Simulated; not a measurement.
Point defect Mn_Al in spinel MgAl2O4

Calculation: PBE, PAW (plane waves to 420 eV). Cell: 56 sites, 1×1×1; final energies on a 2×2×2 Γ-centred mesh. Site at the start: the Al site. Energies of charged states are corrected for periodic images (point charge plus alignment at distant sites). Dielectric constants: PBE linear response of the host. A cell of this size leaves errors of a few tenths of an eV.  Spin–orbit coupling is left out, and no Hubbard U is applied to the open shells. Each state is the lowest found from its start.

```csv
charge,moment (μB),point group,largest move off a lattice site (Å),image correction with alignment (eV),above the lowest spin state (eV)
+1,3.0,D3d,0.03,0.45,0.00
+1,3.0,D3d,0.03,0.45,0.00
0,4.0,C2h,0.21,0.00,0.00
0†,not spin-polarised,–,0.05,0.00,1.28
−1,5.0,D3d,0.21,0.05,0.00
−1†,5.0,–,0.14,0.06,0.26
−2†,fractional,–,0.30,0.58,0.00
−2†,not spin-polarised,–,0.21,0.68,0.85
```

† Not settled in this cell. Charges 0 and −1 each also have a lower, settled state, on which their levels rest. Charge −2 has none, so no level is given for it: fractional moment, carriers not clearly localised, level within 0.1 eV of a band edge or past it.

Point groups are those of the whole cell at tolerances of 0.03 and 0.1 Å ("near" where only the looser one holds); none is given for unsettled states.

Starting moments that weren't kept: charge +1 began with 1 μB and ended with 3.0; charge −1 began with 1 μB and ended with 5.0.

Transition levels above the valence-band maximum: ε(+1/0) = 2.53 eV; ε(0/−1) = 3.55 eV. With a charge missing or unsettled, these needn't be thermodynamic levels.

Flagged in the runs: a doubtful potential alignment, a host whose relaxation on this sampling wasn't shown to rest, host ions not shown at rest.

All states together cost roughly 2.8 core-hours.
